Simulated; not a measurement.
Cubic perovskite RbZnF₃

Method: PBE-D3(BJ) (PAW).

Run with plane-wave cutoff 520 eV, 8×8×8 k mesh, Fermi–Dirac smearing 0.01 eV, scalar-relativistic PAW data made under PBE.

Cell: relaxed at this level.

* **volume per atom**: 14.35 Å³/atom
* **bulk modulus B0**: 72.1 GPa
* **band gap**: 3.77 eV
* **smallest direct gap on the k points sampled**: 5.04 eV
* **lattice constant a**: 4.155 Å
* **pressure derivative B′ of the bulk modulus**: 4.7

Measured, for comparison: equilibrium volume per atom 14.01 Å³/atom (temperature not stated, no zero-point or thermal correction; as tabulated in Moreira and Dias (2007), arXiv:cond-mat/0703451). Computed (rounded) less measured: equilibrium volume per atom +2.4 %.

Spin–orbit coupling is not included.
